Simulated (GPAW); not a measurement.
Input and output of a self-consistent single point for KF (I4mm, 2 atoms in the cell) (GPAW)

Method: PBE, GPAW PAW datasets PBE (gpaw-data 1.0.1) (plane waves; GPAW).

Input as run:

```python
from ase import Atoms
from ase.units import GPa
from gpaw import GPAW

atoms = Atoms(['K', 'F'],
              cell=[[0.000000, 2.688375, 2.688375],
                    [2.688375, 0.000000, 2.688375],
                    [2.688375, 2.688375, 0.000000]],
              positions=[[0.000000, 0.000000, 0.049998],
                         [2.688375, 2.688375, 2.688375]],
              pbc=True)

calc = GPAW(mode={'name': 'pw', 'ecut': 950},
            xc='PBE',
            kpts={'size': (4, 4, 4), 'gamma': True},
            occupations={'name': 'fermi-dirac', 'width': 0.05},
            nbands=-4,
            convergence={'density': 1e-05, 'energy': 1e-05, 'bands': -2},
            symmetry={'symmorphic': False, 'tolerance': 0.0005},
            maxiter=100)

atoms.calc = calc

energy = atoms.get_potential_energy()
print('Energy (eV):', round(energy, 6))
forces = atoms.get_forces()
print('Forces (eV/Ang):')
print(forces.round(5))
stress = atoms.get_stress()
print('Stress (GPa, Voigt):', (stress / GPa).round(4))
```

Log, with long lists cut:

```
Input parameters:
  convergence: {bands: -2,
                density: 1e-05,
                energy: 1e-05}
  kpts: {gamma: True,
         size: (4, 4, 4)}
  maxiter: 100
  mode: {ecut: 950,
         name: pw}
  nbands: -4
  occupations: {name: fermi-dirac,
                width: 0.05}
  symmetry: {symmorphic: False,
             tolerance: 0.0005}
  xc: PBE

species:
  K:
    name: Potassium
    Z: 19.0
    valence: 9
    core: 10
    charge: 0.0
    file: K.PBE.gz

    # Using partial waves for K as LCAO basis

  F:
    name: Fluorine
    Z: 9.0
    valence: 7
    core: 2
    charge: 0.0
    file: F.PBE.gz

    # Using partial waves for F as LCAO basis

Reference energy: -19096.334004  # eV

Spin-paired calculation

Convergence criteria:
 Maximum [total energy] change in last 3 cyles: 1e-05 eV / valence electron
 Maximum integral of absolute [dens]ity change: 1e-05 electrons / valence electron
 Maximum integral of absolute [eigenst]ate change: 4e-08 eV^2 / valence electron
 Maximum number of scf [iter]ations: 100

Symmetries present (total): 8
Symmetries with fractional translations: 0
64 k-points: 4 x 4 x 4 Monkhorst-Pack grid + [1/8,1/8,1/8]
13 k-points in the irreducible part of the Brillouin zone
       k-points in crystal coordinates                weights
   0:     0.00000000    0.00000000    0.00000000          1/64
   1:     0.25000000   -0.25000000    0.50000000          2/64
   2:     0.25000000    0.00000000    0.25000000          4/64
   [... 7 lines left out ...]
          ...
  12:     0.50000000    0.50000000    0.50000000          4/64

Wave functions: Plane wave expansion
  Cutoff energy: 950.000 eV
  Number of coefficients (min, max): 2536, 2637
  Pulay-stress correction: 0.000000 eV/Ang^3 (de/decut=0.000000)

Occupation numbers: Fermi-Dirac:
  width: 0.0500  # eV

Eigensolver

Densities:
  Coarse grid: 28*28*28 grid
  Fine grid: 56*56*56 grid
  Total Charge: 0.000000

Density mixing:
  Method: separate
  Backend: pulay
  Linear mixing parameter: 0.05
  old densities: 5
  Damping of long wavelength oscillations: 50

Hamiltonian:
  XC and Coulomb potentials evaluated on a 56*56*56 grid
  External potential:
    NoExternalPotential

XC parameters: PBE with 2 nearest neighbor stencil

Number of atoms: 2
Number of atomic orbitals: 9
Number of bands in calculation: 12
Number of valence electrons: 16
Bands to converge: 10

Density initialized from atomic densities
  9 bands from LCAO basis set
  3 bands from random numbers

Atomic positions and initial magnetic moments

Positions:
   0 K      0.000000    0.000000    0.049998    ( 0.0000,  0.0000,  0.0000)
   1 F      2.688375    2.688375    2.688375    ( 0.0000,  0.0000,  0.0000)

Unit cell:
           periodic     x           y           z      points  spacing
  1. axis:    yes    0.000000    2.688375    2.688375    28     0.1109
  2. axis:    yes    2.688375    0.000000    2.688375    28     0.1109
  3. axis:    yes    2.688375    2.688375    0.000000    28     0.1109

  Lengths:   3.801936   3.801936   3.801936
  Angles:   60.000000  60.000000  60.000000

Effective grid spacing dv^(1/3) = 0.1210

     iter     time        total  log10-change:
                         energy   eigst   dens
iter:   1 --:--:--    -9.201782   +2.19
iter:   2 --:--:--    -9.024516   +1.22  -1.25
iter:   3 --:--:--    -8.519613   +0.70  -1.29
iter:   4 --:--:--    -8.520986   +0.22  -1.45
iter:   5 --:--:--    -8.528314   -0.54  -1.47
iter:   6 --:--:--    -8.492572   -0.74  -1.95
iter:   7 --:--:--    -8.526864   -0.93  -2.14
iter:   8 --:--:--    -8.495025   -1.22  -2.04
iter:   9 --:--:--    -8.493435   -1.52  -2.47
iter:  10 --:--:--    -8.492569   -2.01  -2.63
iter:  11 --:--:--    -8.492321   -2.42  -3.08
iter:  12 --:--:--    -8.492321   -2.64  -3.72
iter:  13 --:--:--    -8.492320c  -2.89  -4.07
iter:  14 --:--:--    -8.492320c  -3.36  -4.10
iter:  15 --:--:--    -8.492321c  -3.84  -4.04
iter:  16 --:--:--    -8.492321c  -4.06  -4.04
iter:  17 --:--:--    -8.492320c  -4.47  -4.05
iter:  18 --:--:--    -8.492319c  -4.63  -4.08
   [... 5 lines left out ...]
iter:  24 --:--:--    -8.492319c  -4.79  -4.82
iter:  25 --:--:--    -8.492319c  -4.78  -4.82
iter:  26 --:--:--    -8.492319c  -4.74  -4.62
iter:  27 --:--:--    -8.492319c  -4.78  -4.70
iter:  28 --:--:--    -8.492319c  -4.85  -4.79
iter:  29 --:--:--    -8.492319c  -5.01  -5.20c
iter:  30 --:--:--    -8.492319c  -5.08  -5.33c
iter:  31 --:--:--    -8.492319c  -5.27  -5.35c
iter:  32 --:--:--    -8.492319c  -5.44  -5.36c
iter:  33 --:--:--    -8.492319c  -5.62  -5.25c
iter:  34 --:--:--    -8.492319c  -5.79  -5.80c
   [... 3 lines left out ...]
iter:  38 --:--:--    -8.492319c  -6.58  -6.43c
iter:  39 --:--:--    -8.492319c  -6.74  -6.56c
iter:  40 --:--:--    -8.492319c  -6.95  -6.56c
iter:  41 --:--:--    -8.492319c  -7.17  -6.24c
iter:  42 --:--:--    -8.492319c  -7.25  -6.73c
iter:  43 --:--:--    -8.492319c  -7.61c -6.94c

Converged after 43 iterations.

Dipole moment: (0.000000, 0.000000, -1.024380) |e|*Ang

Energy contributions relative to reference atoms: (reference = -19096.334004)

Kinetic:         +5.677792
Potential:       -4.231016
External:        +0.000000
XC:              -9.284985
Entropy (-ST):   -0.000000
Local:           -0.654110
SIC:             +0.000000
--------------------------
Free energy:     -8.492319
Extrapolated:    -8.492319

Showing only first 2 kpts
 Kpt  Band  Eigenvalues  Occupancy
  0     6     -0.44789    2.00000
  0     7     -0.44704    2.00000
  0     8      5.63869    0.00000
  0     9     10.15828    0.00000

  1     6     -0.61725    2.00000
  1     7     -0.61725    2.00000
  1     8      9.22313    0.00000
  1     9      9.22313    0.00000

Fermi level: 1.10167

Gap: 6.086 eV
Transition (v -> c):
  (s=0, k=0, n=7, [0.00, 0.00, 0.00]) -> (s=0, k=0, n=8, [0.00, 0.00, 0.00])
No difference between direct/indirect transitions
Energy (eV): -8.492319

Forces in eV/Ang:
  0 K     0.00000    0.00000   -0.07368
  1 F     0.00000    0.00000    0.07368

Stress tensor:
    -0.000373     0.000000     0.000000
     0.000000    -0.000373     0.000000
     0.000000     0.000000    -0.001117
Stress (GPa, Voigt): [-0.0598 -0.0598 -0.179   0.      0.      0.    ]
```

The run converged in 43 iterations. GPAW prints stress with tension positive.

At such cutoffs GPAW's stress carries a finite-basis (Pulay) error, which enters relaxed cells too; its log prints stress with tension positive.

The starting cell has typed, rounded lattice constants, without a prior relaxation at this level. Its lattice was rescaled by up to half a per cent. One atom was moved a little off its site on purpose.
